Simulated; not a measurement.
**Stackings of Zr-slab on WS2**

Shifts are of the upper layer in fractions of its own cell; each row is held in its registry by symmetry or ends near it. The vacuum step is the top level less the bottom one. Sheets (WS2 trigonal-prismatic (1H); layers strained to one cell).

Values marked by level come from PBE+D3(BJ) (plane waves to 420 eV, PAW); PBE (plane waves to 420 eV, PAW); r2SCAN (plane waves to 500 eV, PAW). Geometries and values that name no level are of the first. Spin–orbit coupling is left out; with elements this heavy it can move edges by tenths of an eV. A dipole correction is on.

| registry and contact | space group | spacing (Å) | energy over the lowest (meV/Å²) | vacuum step (eV) |
|---|---|---|---|---|
| antiparallel, shifted by (1/3,2/3), started at 2.9 Å; facing atoms over hollows or bridges | P3m1 | 2.16 | 69.8 | -0.29 |
| antiparallel, shifted by (2/3,1/3), started at 2.9 Å; facing atoms over hollows or bridges | P3m1 | 1.79 | 12.7 | -0.15 |
| parallel, no shift, started at 2.9 Å; facing atoms over hollows or bridges | P3m1 | 1.81 | 0.0 | -0.14 |
| parallel, shifted by (1/3,2/3), started at 2.9 Å; facing Zr atop S | P3m1 | 2.65 | 60.9 | -0.26 |
| parallel, shifted by (2/3,1/3), started at 2.9 Å; facing atoms over hollows or bridges | P3m1 | 2.12 | … | -0.29 |

Question: Some entries are withheld; supply them.

Answer: 
- parallel, shifted by (2/3,1/3), started at 2.9 Å; facing atoms over hollows or bridges, energy over the lowest (meV/Å²): 72.2
